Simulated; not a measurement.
The parent structure is Mg$_{2}$Ge in the anti-fluorite structure (space group Fm-3m, No. 225; a = 6.4212 Å).

It is then changed as follows: a hydrostatic pressure of 3 GPa.

Levels (PAW): PBE (420 eV, no spin-orbit coupling); HSE06 (420 eV, no spin-orbit coupling); PBE+SOC (420 eV, spin-orbit coupling included).

One geometry, relaxed with PBE, under each level:

The valence-band top lists the three highest levels at Γ (Kramers pairs under SOC), from the VBM.

| level | band gap | lowest conduction level above the VBM at special points | valence-band top at Γ | electron mass | pressure |
|---|---|---|---|---|---|
| PBE | 0.12 eV | X 0.12 eV; U 0.74 eV; K 0.74 eV; Γ 1.25 eV | 0.00, 0.00, 0.00 eV | 0.55 mₑ along k, 0.18 mₑ across (at X) | 3.00 GPa |
| HSE06 | 0.49 eV | X 0.49 eV; U 1.18 eV; K 1.18 eV; Γ 1.93 eV | – | – | – |
| PBE+SOC | 0.05 eV | X 0.05 eV; U 0.68 eV; K 0.68 eV; L 1.11 eV | 0.00, 0.00, -0.20 eV | 0.55 mₑ along k, 0.18 mₑ across (at X) | 2.99 GPa |

Single points use the geometry relaxed with PBE. The hybrid gap comes from the SCF mesh plus the semilocal run's edge points and a few special points and is an upper bound. Differences between runs with and without spin-orbit coupling are approximate. Load acts through the strain it causes; cell and atoms are relaxed under it. Masses are band curvatures over ±0.01 Å⁻¹ around the edge. Along k means along the line from Γ to the band edge. Whether these cells are dynamically stable was not tested. A zero or small gap of Mg2Ge can be the functional's error rather than a property of the material.
